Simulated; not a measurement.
## Cd: response to strain

The parent structure is Cd in the hcp (Mg type) structure (space group P6_3/mmc, No. 194; a = 3.029 Å, c = 5.759 Å; relaxed with 0.1 eV smearing). Axes: x lies along a and z along c of the hexagonal cell.

Strains are applied to the cell and any free atomic positions relax; under biaxial strain the out-of-plane vector relaxes too.

Calculations: PBE/PAW, scalar-relativistic without spin-orbit coupling.

| biaxial strain, plane normal [001], relaxed out of plane (%) | out-of-plane strain (%) |
|---|---|
| -3 | 4.82 |
| -2.5 | ? |
| -2 | 2.97 |
| -1.5 | 2.21 |
| -1 | 1.49 |
| -0.5 | 0.77 |
| 0 | 0.00 |

Problem. Fit ε⊥ = −νε + γε² (strains in %) to the rows shown and predict the withheld row.

Solution. Least squares on the printed values gives ν = 1.37 (the biaxial Poisson response) and γ = 0.076 (largest residual 0.07 %); this predicts 3.90 %, and the run gives 3.83 %, 0.07 lower.

Whether these cells are dynamically stable was not tested.
